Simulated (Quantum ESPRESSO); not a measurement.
**Worked example: self-consistent single point of Mg14ZnNi (P-6m2, 16 atoms in the cell) in Quantum ESPRESSO**

Computed with LDA (PZ), GBRV 1.5 ultrasoft (LDA) pseudopotentials (plane waves; Quantum ESPRESSO).

Input as run:

```fortran
&control
    calculation = 'scf',
    prefix = 'mg14znni',
    outdir = './out',
    pseudo_dir = './',
    tprnfor = .true.,
    tstress = .true.,
/
&system
    ibrav = 0,
    nat = 16,
    ntyp = 3,
    ecutwfc = 50,
    ecutrho = 400,
    occupations = 'smearing',
    smearing = 'fd',
    degauss = 0.0036749,
/
&electrons
    conv_thr = 1.0d-10,
/
ATOMIC_SPECIES
Mg    24.3050  mg_lda_v1.4.uspp.F.UPF
Zn    65.3800  zn_lda_v1.uspp.F.UPF
Ni    58.6934  ni_lda_v1.4.uspp.F.UPF
ATOMIC_POSITIONS crystal
Mg    0.9998000000    0.4999000000    0.0000000000
Mg    0.5001000000    0.0002000000    0.0000000000
Mg    0.5001000000    0.4999000000    0.0000000000
Mg    0.9975900000    0.4987950000    0.5000000000
Mg    0.5012050000    0.0024100000    0.5000000000
Mg    0.5012050000    0.4987950000    0.5000000000
Mg    0.1594000000    0.8406000000    0.2547100000
Mg    0.6812000000    0.8406000000    0.7452900000
Mg    0.1594000000    0.3188000000    0.2547100000
Mg    0.1594000000    0.8406000000    0.7452900000
Mg    0.6812000000    0.8406000000    0.2547100000
Mg    0.1594000000    0.3188000000    0.7452900000
Mg    0.6666666667    0.3333333333    0.2484300000
Mg    0.6666666667    0.3333333333    0.7515700000
Zn    0.0000000000    0.0000000000    0.0000000000
Ni    0.0000000000    0.0000000000    0.5000000000
K_POINTS automatic
4 4 2  0 0 0
CELL_PARAMETERS angstrom
   6.2592100764     0.0000000000     0.0000000000
  -3.1296050382     5.4206349338     0.0000000000
   0.0000000000     0.0000000000     9.7958800000
```

Output, abridged:

```
     Message from routine setup:
     using ibrav=0 with symmetry is DISCOURAGED, use correct ibrav instead
     G-vector sticks info
     --------------------
     sticks:   dense  smooth     PW     G-vecs:    dense   smooth      PW
     Sum        3865    1921    517               303009   107159   15355

     bravais-lattice index     =            0
     lattice parameter (alat)  =      11.8282  a.u.
     unit-cell volume          =    2242.8991 (a.u.)^3
     number of atoms/cell      =           16
     number of atomic types    =            3
     number of electrons       =       178.00
     number of Kohn-Sham states=          107
     kinetic-energy cutoff     =      50.0000  Ry
     charge density cutoff     =     400.0000  Ry
     scf convergence threshold =      1.0E-10
     mixing beta               =       0.7000
     number of iterations used =            8  plain     mixing
     Exchange-correlation=  SLA  PZ   NOGX NOGC
                           (   1   1   0   0   0   0   0)

     crystal axes: (cart. coord. in units of alat)
               a(1) = (   1.000000   0.000000   0.000000 )
               a(2) = (  -0.500000   0.866025   0.000000 )
               a(3) = (   0.000000   0.000000   1.565035 )

     reciprocal axes: (cart. coord. in units 2 pi/alat)
               b(1) = (  1.000000  0.577350 -0.000000 )
               b(2) = (  0.000000  1.154701  0.000000 )
               b(3) = (  0.000000 -0.000000  0.638964 )

     ./mg_lda_v1.4.uspp.F.UPF
     Pseudo is Ultrasoft, Zval = 10.0
     Using radial grid of  821 points,  7 beta functions with:
     Q(r) pseudized with  8 coefficients,  rinner =    1.200   1.200   1.200
                                                       1.200   1.200

     ./zn_lda_v1.uspp.F.UPF
     Pseudo is Ultrasoft, Zval = 20.0
     Using radial grid of  943 points,  6 beta functions with:
   [... lines left out ...]
        14        Mg     tau(  14) = (   0.5000000   0.2886751   1.1762330  )
        15        Zn     tau(  15) = (   0.0000000   0.0000000   0.0000000  )
        16        Ni     tau(  16) = (   0.0000000   0.0000000   0.7825173  )

     number of k points=     8  Fermi-Dirac smearing, width (Ry)=  0.0037
                       cart. coord. in units 2pi/alat
        k(    1) = (   0.0000000   0.0000000   0.0000000), wk =   0.0625000
        k(    2) = (   0.0000000   0.0000000  -0.3194818), wk =   0.0625000
        k(    3) = (   0.0000000   0.2886751   0.0000000), wk =   0.3750000
        k(    4) = (   0.0000000   0.2886751  -0.3194818), wk =   0.3750000
        k(    5) = (   0.0000000  -0.5773503   0.0000000), wk =   0.1875000
        k(    6) = (   0.0000000  -0.5773503  -0.3194818), wk =   0.1875000
        k(    7) = (   0.2500000   0.4330127   0.0000000), wk =   0.3750000
        k(    8) = (   0.2500000   0.4330127  -0.3194818), wk =   0.3750000

     Dense  grid:   303009 G-vectors     FFT dimensions: (  75,  75, 120)

     Smooth grid:   107159 G-vectors     FFT dimensions: (  54,  54,  90)

     Initial potential from superposition of free atoms

     starting charge     171.7971, renormalised to     178.0000
     Self-consistent Calculation

     iteration #  1     ecut=    50.00 Ry     beta= 0.70
     Davidson diagonalization with overlap
     ethr =  1.00E-02,  avg # of iterations =  6.8

     total energy              =   -2420.98494500 Ry
     estimated scf accuracy    <     167.74151784 Ry

     iteration #  2     ecut=    50.00 Ry     beta= 0.70
     Davidson diagonalization with overlap
     ethr =  1.00E-02,  avg # of iterations = 11.0

     total energy              =   -2372.29734957 Ry
     estimated scf accuracy    <    1873.71573175 Ry

     iteration #  3     ecut=    50.00 Ry     beta= 0.70
     Davidson diagonalization with overlap
     ethr =  1.00E-02,  avg # of iterations =  7.0

     total energy              =   -2556.79951419 Ry
     estimated scf accuracy    <      87.29106115 Ry

   [... 17 blocks of this kind left out ...]

     iteration # 21     ecut=    50.00 Ry     beta= 0.70
     Davidson diagonalization with overlap
     ethr =  6.92E-12,  avg # of iterations =  1.0

     total energy              =   -2555.27217739 Ry
     estimated scf accuracy    <          1.1E-10 Ry

     iteration # 22     ecut=    50.00 Ry     beta= 0.70
     Davidson diagonalization with overlap
     ethr =  1.00E-13,  avg # of iterations =  3.0
     End of self-consistent calculation

          k = 0.0000 0.0000 0.0000 ( 13355 PWs)   bands (ev):

  -119.1552 -95.4665 -73.7696 -73.7696 -73.7628 -69.0583 -69.0562 -69.0562
   -69.0103 -69.0081 -69.0081 -68.9498 -68.9498 -68.9473 -68.9473 -68.9473
   -68.9473 -68.8836 -68.8835 -56.3359 -56.2943 -56.2943 -36.5133 -36.4996
   -36.4996 -36.4964 -36.4926 -36.4926 -36.4846 -36.4834 -36.4834 -36.4703
   -36.4630 -36.4588 -36.4588 -36.4478 -36.4478 -36.4267 -36.4267 -36.4188
   -36.4042 -36.4029 -36.4014 -36.4014 -36.3993 -36.3993 -36.3853 -36.3843
   -36.3820 -36.3820 -36.3808 -36.3808 -36.3773 -36.3752 -36.3656 -36.3656
   -36.3654 -36.3654 -36.3245 -36.3240 -36.3195 -36.3195 -36.3193 -36.3193
    -1.0945  -0.9568  -0.9427  -0.9427  -0.9340  -0.9340   0.4403   0.5760
     3.4450   3.8962   3.8962   3.9944   4.0465   4.0465   4.4626   4.6956
     4.6956   4.7617   5.0197   5.0197   5.0868   5.1961   5.1961   5.1971
     5.3861   5.3861   5.5825   5.8826   5.9932   6.4560   6.4560   6.4649
     6.4649   9.1157   9.3546   9.3546   9.6182  10.0429  10.1640  10.1640
    10.2562  10.2562  10.4258

          k = 0.0000 0.0000-0.3195 ( 13410 PWs)   bands (ev):

  -119.1552 -95.4665 -73.7697 -73.7697 -73.7629 -69.0583 -69.0562 -69.0562
   -69.0103 -69.0081 -69.0081 -68.9498 -68.9498 -68.9473 -68.9473 -68.9473
   -68.9473 -68.8835 -68.8835 -56.3359 -56.2943 -56.2943 -36.5133 -36.4996
   -36.4996 -36.4963 -36.4926 -36.4926 -36.4846 -36.4834 -36.4834 -36.4703
   -36.4631 -36.4588 -36.4588 -36.4478 -36.4478 -36.4267 -36.4267 -36.4188
   -36.4042 -36.4030 -36.4010 -36.4010 -36.3998 -36.3998 -36.3851 -36.3845
   -36.3821 -36.3821 -36.3807 -36.3807 -36.3764 -36.3761 -36.3656 -36.3656
   -36.3655 -36.3655 -36.3243 -36.3243 -36.3194 -36.3194 -36.3194 -36.3194
    -0.9568  -0.9427  -0.9427  -0.9340  -0.9340  -0.8266  -0.5315   2.3053
     2.4643   3.7240   4.0816   4.0816   4.0958   4.1529   4.1529   4.3354
     4.3620   4.4782   4.4782   4.6200   4.6200   4.9924   4.9924   5.3712
     5.4649   5.4649   6.8976   7.1318   7.3317   7.4285   7.4638   7.4638
     7.6535   7.6535   7.7465   7.7465   7.9309   7.9309   8.5202   8.6675
   [... lines left out ...]
     the Fermi energy is     6.1876 ev
!    total energy              =   -2555.27217739 Ry
   [... lines left out ...]
     atom    4 type  1   force =    -0.00059057   -0.00034096    0.00000000
     atom    5 type  1   force =     0.00000000    0.00068193    0.00000000
     atom    6 type  1   force =     0.00059057   -0.00034096   -0.00000000
     atom    7 type  1   force =    -0.00227701    0.00131463    0.00347010
     atom    8 type  1   force =     0.00227701    0.00131463   -0.00347010
     atom    9 type  1   force =     0.00000000   -0.00262926    0.00347010
     atom   10 type  1   force =    -0.00227701    0.00131463   -0.00347010
     atom   11 type  1   force =     0.00227701    0.00131463    0.00347010
     atom   12 type  1   force =    -0.00000000   -0.00262926   -0.00347010
     atom   13 type  1   force =     0.00000000    0.00000000   -0.00076096
     atom   14 type  1   force =     0.00000000    0.00000000    0.00076096
     atom   15 type  2   force =     0.00000000    0.00000000    0.00000000
     atom   16 type  3   force =     0.00000000    0.00000000    0.00000000

     Total force =     0.010790     Total SCF correction =     0.000003

          total   stress  (Ry/bohr**3)                   (kbar)     P=      -28.11
  -0.00019260  -0.00000000   0.00000000          -28.33       -0.00        0.00
  -0.00000000  -0.00019260   0.00000000           -0.00      -28.33        0.00
  -0.00000000  -0.00000000  -0.00018810           -0.00       -0.00      -27.67

   JOB DONE.
```

The run converged in 22 iterations.

The starting cell comes from a database of computed structures (which also holds hypothetical and non-ambient phases and stackings), without a prior relaxation at this level. Spin polarisation is off.

Cost on one core of a shared machine: roughly 20 min.
